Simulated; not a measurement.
# Input and output of a self-consistent single point for the (111) slab of ZnSe (cut from a parent of space group no. 216; 16 atoms in the cell)

Level of theory: PBEsol, PAW files made with PBE (plane waves).

The input file:

Input:
```yaml
# ZnSe
crystal:
  lattice:
    - [8.131534, 0.000000, 0.000000]
    - [4.065767, 7.042116, 0.000000]
    - [0.000000, 0.000000, 16.088300]
  atoms:
    - { symbol: Zn, position: [0.672060, 0.672060, 0.423768] }
    - { symbol: Zn, position: [0.172060, 0.172060, 0.423768] }
    - { symbol: Zn, position: [0.672060, 0.172060, 0.423768] }
    - { symbol: Zn, position: [0.172060, 0.672060, 0.423768] }
    - { symbol: Zn, position: [0.338727, 0.338727, 0.627058] }
    - { symbol: Zn, position: [0.838727, 0.838727, 0.627058] }
    - { symbol: Zn, position: [0.338727, 0.838727, 0.627058] }
    - { symbol: Zn, position: [0.838727, 0.338727, 0.627058] }
    - { symbol: Se, position: [0.005394, 0.005394, 0.372942] }
    - { symbol: Se, position: [0.505394, 0.505394, 0.372942] }
    - { symbol: Se, position: [0.005394, 0.505394, 0.372942] }
    - { symbol: Se, position: [0.505394, 0.005394, 0.372942] }
    - { symbol: Se, position: [0.672060, 0.672060, 0.576232] }
    - { symbol: Se, position: [0.172060, 0.172060, 0.576232] }
    - { symbol: Se, position: [0.672060, 0.172060, 0.576232] }
    - { symbol: Se, position: [0.172060, 0.672060, 0.576232] }
basis:
  ecutwfc: 420.0 eV
kpoints:
  mp_grid:
    grid: [2, 2, 1]
hamiltonian:
  xc: pbesol
  pseudopotentials:
    paw: { folder: ./paw }
    kind: paw
efield:
  axis: 3
  dipole_correction: true
scf:
  occupations:
    method: cold
    width: 0.05 eV
output:
  forces: true
  eigenvalues: true
```

The program printed (abridged):

```
WARN the atoms were moved onto the symmetric positions of the space group found under crystal.symmetry.tolerance 1.0e-5 (fractional …
WARN dft: RAYON_NUM_THREADS=1 ignored (pool sized by the plan → 1); use --threads N
Pseudopotentials: kind: paw
Pseudopotential: Zn, paw, valence charge 12
Pseudopotential: Se, paw, valence charge 16
Crystal: 16 atoms, lattice volume = 921.268 Å³
Basis set: ecut = 420 eV, 18011 PW (Γ), exchange–correlation on 120×120×216 points (8 copies of the dense FFT grid, shifted against one another)
Bands: 135, of which v1, the nominal top of the filled ones, is band 112 counted from 1 (111 counted from 0)
Symmetry: 24 space group operations
Space group: P3m1 (ITA 156), of the structure as read, at distance tolerance 9.7e-5 Å
k-points: 2 of 4
PAW frozen core: Zn, regenerated for the run's functional, and the local potential with it
PAW frozen core: Se, regenerated for the run's functional, and the local potential with it
Initial density: superposition of atomic densities (neutral atoms: chi_scale 0, normalization atom)
Initial wavefunctions: pseudopotential atomic-orbital guess
Eigensolver: davidson
Functional: x = pbesol(κ = 0.804, μ = 0.12345679012345678), c = pbesol(β = 0.046)
SCF iter   1: F=—  HF=-69650.515129 eV  |F-HF|=—  |Δ(HF+E_count)|=         —  Δρ=2.56e-2  dr2=2.08e1  ethr=3.10e-3  p=-0.000 e·Å  D=-8.10e-8 V/Å  ΔV_dip=0.00 eV  dr2_dipole=7.14e0  V_vac-E_F(+/−)=5.39/5.39 eV  ⟨swp⟩=7.0  Hψ=1185  notcnv=0  defer=5
all-band conjugate gradients solve this SCF's bands
efield: sawtooth ramp at fractional position 0.9500 (placed from the atoms, in the widest stretch of the axis that holds none …
preconditioner: auto → Resta (q_TF=auto, 2.155 Å⁻¹)
SCF iter   2: F=—  HF=-69646.250246 eV  |F-HF|=—  |Δ(HF+E_count)|=    4.26e0  S|Δr|=    0.00e0  Δρ=1.54e-2  dr2=1.27e1  ethr=3.10e-3  p=1.456 e·Å  D=2.86e-1 V/Å  ΔV_dip=-4.60 eV  dr2_dipole=6.76e0  V_vac-E_F(+/−)=2.15/6.75 eV  ⟨swp⟩=3.5  Hψ=465  [...]
   [... lines left out ...]
SCF iter  16: F=-69645.215968 eV  HF=-69645.215968 eV  |F-HF|=5.16e-8  |Δ(HF+E_count)|=   9.91e-7  S|Δr|=   1.39e-9  Δρ=1.22e-6  dr2=2.71e-8  ethr=1.00e-12  p=1.034 e·Å  D=2.03e-1 V/Å  ΔV_dip=-3.27 eV  dr2_dipole=3.92e-10  V_vac-E_F(+/−)=2.72/5.98 [...]
WARN: efield: at this solve's end the planar-averaged density reaches 3.26e-5 e/Å³ inside the ramp window [0.8878, 0.1122] (bound 1e-5 e/Å³), and -1.48e-5 e/Å³ …
SCF 1 converged in 16 iterations: F = -69645.215968 eV  dr2 = 2.71e-8
SCF converged after 16 iterations
Stability not checked (fill_not_monotonic)
an eigenvalue changed by more than its tolerance at an iteration that met the thresholds in force, so the SCF went on 1 time …
Free energy (F): -69645.215968 eV
F+E_penalty+E_count: -69645.215968 eV  (lagrangian_ev)
Harris-Foulkes:  -69645.215968 eV  (|F-HF|=5.16e-8)
Internal energy: -69645.215968 eV  (E = F + TS)
E sigma→0 (E₀):  -69645.215968 eV
Fermi energy:    0.245742 eV
Smearing:        width narrowed from 0.0500 eV (input) to 0.0318 eV after iteration 13, whose occupations did not sum to the number of electrons (Fermi level …
Step filling:    the computed levels leave a gap of 0.2570 eV = 8.1 smearing widths
Dipole field:    D = 0.203074 V/Å  (p = 1.033899 e·Å, saw-weighted, corrected)
Work function:   Φ+ = 2.7166 eV   Φ− = 5.9840 eV
Levels:          The Fermi level and band energies are counted from a zero that moves with the ramp; work functions are not
Vacuum region:   at the solve's end the planar-averaged density reaches 3.26e-5 e/Å³ inside the ramp window [0.8878, 0.1122] (bound 1e-5 e/Å³), and -1.48e-5 …
--- Per-component energies (eV) ---
  E_band       = -4692.429343
  E_kinetic    = 2048.186291
  E_local      = -122586.700725  (includes V_loc(G=0)·N_el)
  E_nonlocal   = 3750.575025
  E_hartree    = 59040.874016
  E_xc         = -1284.786870
  E_vxc        = -1114.966120  (∫ρ·V_xc dr)
  E_paw        = -31572.259970  (= ΣΔE_a)
  E_vpaw       = -4874.186302  (= ΣTr[D̂ρ^β])
  E_aug_tail   = -0.004917  (compensation charges beyond the density's cutoff)
   [... lines left out ...]
  atom   3  Zn    -0.00000000     0.00000000    -1.25121323
  atom   4  Zn    -0.00000000     0.00000000    -1.25121323
  atom   5  Zn    -0.00000000     0.00000000    -1.07832671
  atom   6  Zn    -0.00000000     0.00000000    -1.07832671
  atom   7  Zn    -0.00000000     0.00000000    -1.07832671
  atom   8  Zn    -0.00000000     0.00000000    -1.07832671
  atom   9  Se     0.00000000    -0.00000000     0.81338616
  atom  10  Se     0.00000000    -0.00000000     0.81338616
  atom  11  Se     0.00000000    -0.00000000     0.81338616
  atom  12  Se     0.00000000    -0.00000000     0.81338616
  atom  13  Se     0.00000000    -0.00000000     1.51611922
  atom  14  Se     0.00000000    -0.00000000     1.51611922
  atom  15  Se     0.00000000    -0.00000000     1.51611922
  atom  16  Se     0.00000000    -0.00000000     1.51611922
  max |Σ_I F_I| component: 1.38e-4 eV/Å
--- Band table (eV) ---
  k-point 0: bands = ["-48.4805", "-48.4804", "-48.4804", "-48.4804", "-48.4698", "-48.4698", "-48.4698", "-48.4697", "-48.4697", "-48.4697", "-48.4697", "-48.4697", "-48.4530", "-48.4530", "-48.4530", "-48.4529", "-48.4529", "-48.4527", "-48.4527", [...]
  k-point 1: bands = ["-48.4805", "-48.4805", "-48.4804", "-48.4804", "-48.4698", "-48.4698", "-48.4697", "-48.4697", "-48.4697", "-48.4697", "-48.4697", "-48.4697", "-48.4530", "-48.4530", "-48.4529", "-48.4529", "-48.4528", "-48.4528", "-48.4528", [...]
```

The run converged in 16 iterations.

The starting cell comes from a database of computed structures (which also holds hypothetical and non-ambient phases and stackings), without a prior relaxation at this level. The slab is cut from that crystal, and its faces are unrelaxed. Its lattice was rescaled in the plane by a random factor within 2.5 % of one. Spin polarisation is off, though cut faces can carry moments; a gap of a slab can lie between surface states. Forces in this geometry exceed 1 eV/Å.
